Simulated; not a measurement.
Take PbTe in the rock salt structure (space group Fm-3m, No. 225; a = 6.5694 Å) as the base.

The other end (x = 1) is PbS in the rock salt structure (space group Fm-3m, No. 225): 27.12 Å³/atom, gap 0.50 eV.

Calculations: PBE, scalar-relativistic without spin-orbit coupling, earlier PAW set.

Base values:

| Quantity | Value |
|---|---|
| Shortest interatomic distance | 3.285 Å |

Modification: a fraction x = 0.25 of the Te sites is given to S, ordered in a cell of 8 atoms (symmetry Pm-3m). Only the cell length relaxes: the symmetry holds every atom on its ideal site, so the S–Pb and Te–Pb distances stay equal.

Starting cell:

```xyz
8
Lattice="-6.4383 0.0000 0.0000 0.0000 -6.4383 0.0000 0.0000 0.0000 6.4383" Properties=species:S:1:pos:R:3 pbc="T T T"
S      0.0000     0.0000     0.0000
Te    -3.2192    -6.4383     3.2192
Te    -6.4383    -3.2192     3.2192
Te    -3.2192    -3.2192     0.0000
Pb    -3.2192    -3.2192     3.2192
Pb     0.0000    -3.2192     0.0000
Pb    -3.2192    -6.4383     0.0000
Pb     0.0000     0.0000     3.2192
```

**Question.** How does this affect the mixing energy?

**Answer.** The mixing energy amounts to +58 meV/atom.

**Question.** What happens to the shortest interatomic distance?

**Answer.** The shortest interatomic distance shrinks by 0.056 Å (3.285 Å → 3.229 Å).

These are small ordered cells, not random alloys; other orderings at the same x differ. With Pb and Te present, leaving out spin-orbit coupling can change the band edges. Whether these cells are dynamically stable was not tested; if atoms could shift off their ideal sites, the mixing energy could be lower and the shortest distance shorter.
